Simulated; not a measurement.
Substrate model: beta-cristobalite SiO2(100) with geminal silanols, 2x2 cell, lowest Si atoms H-capped and held; cell 10.3 x 10.3 Å; in-plane lattice constant set by hand; about 5 Å thick over the host's atoms, 20 atoms held. Computed with PBE-D3(BJ) (plane waves to 420 eV, PAW). k mesh 1 x 1 x 1. The slab states were run without spin polarisation. A thicker slab, a larger cell or a denser mesh can move such energies by a tenth of an eV or more. No zero-point or entropy terms are included. Each state was relaxed from one prepared geometry.

One BH3 a cell is brought to beta-cristobalite SiO2(100) with geminal silanols. Relaxed result near the molecule:

| atom | x (Å) | y (Å) | z (Å) |
|---|---|---|---|
| Si(3) | 5.268 | 5.560 | 5.700 |
| O(17) | 4.860 | 9.464 | 4.777 |
| O(19) | 5.720 | 6.857 | 4.853 |
| O(36) | 1.560 | 10.286 | 6.545 |
| H(37) | 1.700 | 9.371 | 6.855 |
| H(45) | 3.148 | 10.866 | 6.610 |
| O(46) | 6.630 | 10.304 | 6.616 |
| H(47) | 6.465 | 9.593 | 7.258 |
| O(48) | 6.544 | 5.240 | 6.692 |
| O(50) | 3.917 | 5.945 | 6.603 |
| H(51) | 2.998 | 5.532 | 6.480 |
| B(a0) | 3.805 | 7.315 | 7.494 |
| H(a1) | 2.995 | 8.004 | 6.892 |
| H(a2) | 4.931 | 7.781 | 7.472 |
| H(a3) | 3.438 | 6.959 | 8.590 |

Problem. What is the adsorption energy against the free BH3 and the slab before, and how much of it is dispersion?

Solution. -1.12 eV (negative: bound); the D3 term gives -0.24 eV of it. Bonds to the surface: O(50)-B(a0) 1.64 Å.

Here BH3 is the monomer. The cristobalite slab is an idealised model of a hydroxylated silica surface, not a relaxed bulk phase.
